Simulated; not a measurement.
# BaTiO3, response to strain

Take BaTiO$_{3}$ in the cubic perovskite structure (space group Pm-3m, No. 221; a = 4.019 Å) as the base. Axes: x, y, z lie along the cube axes.

Strains are applied to the cell and any free atomic positions relax; under biaxial strain the out-of-plane vector relaxes too.

All numbers come from Kohn–Sham DFT with the PBE functional, run with PAW and 420 eV plane waves, no spin-orbit coupling.

Notes on the quantities. energy relative to the base: free energy F.

```tsv
biaxial strain, plane normal [111], relaxed out of plane (%)	energy relative to the base (meV/atom)
-2.5	19.4
-2	12.3
-1.5	6.8
-1	?
-0.5	0.7
0	0.0
```

Question: Fit ΔE = Aε² + Bε³ (ε in %) to the rows shown and predict the withheld row.

Answer: Least squares on the printed values gives A = 2.92 and B = -0.076 meV/atom (largest residual 0.0 meV/atom); this predicts 3.0 meV/atom, and the run gives 3.0 meV/atom, in agreement.

Whether these cells are dynamically stable was not tested. All final runs are without spin polarisation. Many cubic perovskites are stable only at high temperature; tilts and polar distortions were not tested. This is not the structure that BaTiO3 has at room temperature and ambient pressure.
